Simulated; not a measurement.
**A computed series for GaN: alloy series**

Base system: GaN in the zinc blende structure (space group F-43m, No. 216; a = 4.498 Å).

The other end (x = 1) is AlN in the zinc blende structure (space group F-43m, No. 216): 10.43 Å³/atom, gap 3.94 eV; this end may not be an ambient phase.

Al replaces a fraction x of Ga; each row is one arrangement (x, atoms in the cell, starting space group or random), fully relaxed.

All numbers come from Kohn–Sham DFT with the r2SCAN functional, run with PAW and 500 eV plane waves, without spin-orbit coupling.

Notes on the quantities. gap character: in this cell's own zone, which can be folded; deviation of the volume from the linear: Vegard-type) interpolation.

```csv
case,mixing energy,gap character,density,deviation of the volume from the linear
base,–,direct at Γ,6.11 g/cm³,–
"x(Al) = 0.25, 8 atoms, Pmm2",+1 meV/atom,direct at Γ,5.45 g/cm³,-0.1 %
"x(Al) = 0.25, 8 atoms, P-43m",+1 meV/atom,direct at Γ,5.45 g/cm³,-0.1 %
"x(Al) = 0.25, 8 atoms, Cm",+1 meV/atom,direct at Γ,5.45 g/cm³,-0.1 %
"x(Al) = 0.333, 6 atoms, Imm2",0 meV/atom,direct at Γ,5.22 g/cm³,-0.1 %
"x(Al) = 0.5, 8 atoms, Pmn2_1",+1 meV/atom,"indirect, Y → Γ",4.75 g/cm³,-0.1 %
"x(Al) = 0.5, 8 atoms, P-4m2",+2 meV/atom,direct at Γ,4.75 g/cm³,-0.1 %
"x(Al) = 0.5, 8 atoms, R3m",+6 meV/atom,direct at Γ,4.75 g/cm³,0.0 %
"x(Al) = 0.75, 8 atoms, P-4m2",+1 meV/atom,"indirect, Γ → M",4.02 g/cm³,-0.1 %
"x(Al) = 0.75, 8 atoms, I-42m",-1 meV/atom,–,4.03 g/cm³,-0.1 %
```

Each cell is one ordered arrangement of few atoms, which overstates ordering effects compared with a random alloy. Whether these cells are dynamically stable was not tested. This is not the structure that GaN has at room temperature and ambient pressure. This is not the structure that AlN has at room temperature and ambient pressure. k-point labels follow each cell's own Brillouin zone.
